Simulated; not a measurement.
The parent structure is MoS2 (space group P6_3/mmc, No. 194; a = 3.173 Å, c = 12.437 Å; layered, stacked along the Cartesian z axis).

The values are results of r2SCAN+rVV10 (PAW, without spin-orbit coupling), not measurements.

For the base:

- Gap between the host's bands: 1.01 eV
- Gap character: indirect, Γ → K–Γ (47 % along)

Perturbation: hole doping at 7.0×10^21 cm⁻³ (0.759 per cell), with a uniform compensating background at fixed cell and a 300 K Fermi–Dirac width.

Problem. What does the calculation give for the gap between the host's bands after the change?

Solution. The gap between the host's bands falls by 0.03 eV (1.01 eV → 0.98 eV).

Problem. What happens to the Fermi level from band edge?

Solution. The Fermi level relative to the doped band's edge (positive inside the band; to 0.05 eV) is +1.05 eV.

Problem. Estimate the effect on the gap character.

Solution. The gap character becomes indirect, Γ → K (base: indirect, Γ → K–Γ (47 % along)).

Charged cell with a jellium background: band edges are those of the host's band count, energies are not comparable with the neutral cell, and many-body gap narrowing is missing. Whether these cells are dynamically stable was not tested.
